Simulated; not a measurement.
A calculation on HgI₂ (P4₂/nmc, No. 137, 24 atoms in the cell; start mp-568742) returned lattice constant a 8.837 Å, lattice parameter c 12.381 Å, equilibrium volume per atom 40.28 Å³/atom.

### Question
Which level of theory produced these numbers?
A. r²SCAN+rVV10
B. PBE
C. PBE-D4
D. LDA

### Answer
A, r²SCAN+rVV10

The others give: PBE-D4 8.828 Å, 12.254 Å, 39.79 Å³/atom; PBE 9.141 Å, 14.041 Å, 48.89 Å³/atom; LDA 8.658 Å, 11.914 Å, 37.21 Å³/atom.

Unless a cell is named, each level is at its own relaxed cell (LDA 37.21, PBE 48.89, PBE-D4 39.79, r²SCAN+rVV10 40.28 Å³/atom).

Caveats: the relaxation could not lower the start's symmetry, so the cell can be a saddle point above a distorted one (PBE-D4, PBE, LDA, r²SCAN+rVV10). The program's density-functional and Hartree–Fock values are scalar-relativistic unless marked +SOC, with PAW data made under PBE.

A start named mp-… is a Materials Project structure, which need not be a measured phase.
